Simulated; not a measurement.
FeS2 (Pnnm), PBEsol, rigid bands: N_c = 1.80e20 cm⁻³ at 300 K and an electron conductivity mass of 2.46 mₑ along z (a = (4.37, 0.00, 0.00) Å; b = (0.00, 5.33, 0.00) Å; c = (0.00, 0.00, 3.34) Å).

For 1e16 electrons per cm³ at 300 K, place the Fermi level, estimate the Seebeck coefficient of a parabolic band with constant τ, and give mobility and conductivity for τ = 50 fs.

The level lies k_BT ln(N_c/n) = 0.253 eV below the conduction-band minimum. S ≈ −(k_B/e)[ln(N_c/n) + 5/2] = -1060 μV/K, against -1075 μV/K from the full bands (mean over directions). μ = eτ/m = 35.7 cm²/(V·s) and σ = neμ = 0.0573 S/cm. τ is assumed, not computed.

Band transport and this doping are assumed; polarons and phonon drag are left out. Spin-orbit coupling is left out.

Formula and space group known from diffraction (Crystallography Open Database), not checked to be the room-temperature form: FeS2 (Pnnm). Treated as nonmagnetic, magnetic states not searched for: FeS2 (Pnnm).
